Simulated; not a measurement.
Take SiS2 (space group Ibam, No. 72; a = 6.019 Å, b = 9.396 Å, c = 5.545 Å; made of chains) as the base.

It is then changed as follows: P takes the place of S on all its sites, then cell and atoms are relaxed.

Levels (PAW): PBEsol (420 eV, spin-orbit coupling left out); r2SCAN (500 eV, no spin-orbit coupling); HSE06 (420 eV, without spin-orbit coupling).

One geometry, relaxed with PBEsol, under each level:

| level | band gap | lowest conduction level above the VBM at special points | pressure |
|---|---|---|---|
| PBEsol | 0.28 eV | Γ 0.28 eV; X 0.81 eV; T 0.91 eV; W 1.02 eV | 0.00 GPa |
| r2SCAN | 0.62 eV | Γ 0.62 eV; X 1.16 eV; T 1.21 eV; W 1.31 eV | 1.87 GPa |
| HSE06 | 0.97 eV | Γ 0.97 eV; X 1.53 eV; T 1.63 eV | – |

Single points use the geometry relaxed with PBEsol. Their cutoffs differ, which shifts pressures a little. HSE06 was sampled on its mesh, a few special points and the semilocal edge points, so its gap is an upper bound. Whether these cells are dynamically stable was not tested. As relaxed here, SiP2 is a hypothetical phase, not in the database extracts checked. SiP2 changed shape or symmetry markedly on relaxing and may have left the parent's structure type. No dispersion term is included in the PBEsol runs. A zero or small gap of SiP2 can be the functional's error rather than a property of the material.
